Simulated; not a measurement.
Start from Mg in the hcp (Mg type) structure (space group P6_3/mmc, No. 194; a = 3.167 Å, c = 5.189 Å).

The values are results of PBEsol, no SOC, not measurements.

Before the change:

```
Property              Result
-------------------  -------
Lattice parameter a  3.167 Å
Band gap                zero
```

One thing is altered: cell and atoms relaxed at a pressure of 22.5 GPa.

Task: Estimate the effect on the lattice parameter a.

Result: The lattice parameter a decreases by 0.316 Å, from 3.167 Å to 2.851 Å.

Task: What happens to the band gap?

Result: The band gap remains zero.

Load acts through the strain it causes; cell and atoms are relaxed under it. No phonon test of stability was made. No other phases were tried under pressure. The cell's shape is not converged with the k-mesh: at zero pressure a 12×12×6 mesh gives about a = 3.19 Å and c = 5.11 Å, against the 3.167 Å and 5.189 Å of the 17×17×9 mesh used here, so small changes in c/a can't be read from these runs.
